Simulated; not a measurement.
The starting structures come from a database of crystals and need not be the phases stable at ambient conditions.

## Evanescent states of Y6WO12 (R-3, not sure to be the ambient phase, 19 atoms a cell, 13.5 Å³ an atom, -3 GPa at this level) along the normal of (101)

Computed with PBEsol (plane waves, PAW).

No gap correction and no spin-orbit coupling; mid-gap values are interpolated between computed energies.

Energies count from the valence-band top; κ is the least over a 6×6 mesh across the current.

```tsv
E (eV)	κ (1/Å)	where
0.07	0.174	Γ
0.23	0.220	Γ
0.38	0.253	Γ
0.53	0.278	Γ
0.68	0.298	Γ
0.82	0.315	Γ
0.97	0.328	Γ
1.12	0.340	Γ
1.27	0.349	Γ
1.43	0.357	Γ
1.57	0.363	Γ
1.73	0.368	Γ
1.88	0.371	Γ
2.02	0.372	Γ
2.17	0.372	Γ
2.33	0.371	Γ
2.48	0.361	off Γ
2.62	0.347	off Γ
2.77	0.328	off Γ
2.92	0.274	off Γ
3.08	0.138	off Γ
```

Q: How thick must the barrier be to attenuate the transmission by 10^8 when the electrodes' Fermi level lies at 1.73 eV, and what attenuation does that film give at 3.08 eV?

A: d = 8 ln 10 / (2 × 0.368) = 25.0 Å. At 3.08 eV it gives 8 × 0.138/0.368 = 3.0 decades.
